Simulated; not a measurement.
Consider an 8-atom supercell of YN in the rock salt structure (space group Fm-3m, No. 225) at its relaxed geometry.

```xyz
8
Lattice="-4.9060 0.0000 0.0000 0.0000 0.0000 4.9060 0.0000 4.9060 0.0000" Properties=species:S:1:pos:R:3 pbc="T T T"
N      0.0000     0.0000     0.0000
N     -2.4530     2.4530     0.0000
N     -2.4530     0.0000     2.4530
N      0.0000     2.4530     2.4530
Y     -2.4530     2.4530     2.4530
Y      0.0000     0.0000     2.4530
Y      0.0000     2.4530     0.0000
Y     -2.4530     0.0000     0.0000
```

All numbers come from Kohn–Sham DFT with the PBE functional, run with PAW and 420 eV plane waves, no spin-orbit coupling, earlier PAW set.

Before the change:

```
Quantity    Value
--------  -------
Pressure  0.0 GPa
```

Modification: a neutral H interstitial (started 2.12 Å from the nearest host atom), atoms relaxed at fixed cell, starting from a slightly rattled geometry.

Question: Estimate the effect on the final site of the added atom.

Answer: The final site of the added atom is 4 Y at 2.13 Å (tetrahedral), with 4 N only slightly farther, at 2.20 Å.

Question: What does the calculation give for the pressure after the change?

Answer: The pressure goes from zero to 2.8 GPa.

Question: Predict the new largest displacement of a host atom from its site in the perfect cell.

Answer: The largest displacement of a host atom from its site in the perfect cell amounts to 0.08 Å.

In so small a cell the defect repeats every few ångströms: this is an ordered compound, not a dilute defect. A case with no gap was solved on a k-mesh chosen for an insulator, which is coarse for it. Starting moments died away, wholly or in part, for H interstitial (started 2.12 Å from the nearest host atom); another magnetic solution may exist. The defect cell is spin-polarised and ends with 0.3 μB, a fractional moment that hangs on the mesh and smearing.
